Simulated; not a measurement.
## Stackings of ZrSe2 on InS

Shifts are of the upper layer in fractions of its own cell; each row is held in its registry by symmetry or ends near it. The vacuum step is the top level less the bottom one. Sheets (ZrSe2 octahedral (1T); the planes next to the gap being S below and Se above; InS a predicted or substrate-bound sheet, here free; layers strained to one cell).

Levels used, each named beside its values: PBE+D3(BJ) (plane waves to 420 eV, PAW); PBE (plane waves to 420 eV, PAW); r2SCAN (plane waves to 500 eV, PAW). Geometries and values that name no level are of the first. Spin–orbit coupling is left out; PBE gaps are too small against experiment. A dipole correction is on.

| registry and contact | space group | spacing (Å) | energy over the lowest (meV/Å²) | vacuum step (eV) | PBE gap (eV) |
|---|---|---|---|---|---|
| antiparallel, no shift; facing atoms over hollows or bridges | P3m1 | 2.93 | 0.7 | -0.07 | 0.74 |
| parallel, no shift; facing Se atop S | P3m1 | 3.55 | (withheld) | +0.09 | 0.76 |
| parallel, shifted by (1/3,2/3); facing atoms over hollows or bridges | P3m1 | 2.87 | 0.0 | -0.06 | 0.74 |
| parallel, shifted by (2/3,1/3); facing atoms over hollows or bridges | P3m1 | 3.01 | 1.8 | -0.07 | 0.75 |

Q: Some entries are withheld; supply them.

A: 
- parallel, no shift; facing Se atop S, energy over the lowest (meV/Å²): 7.4
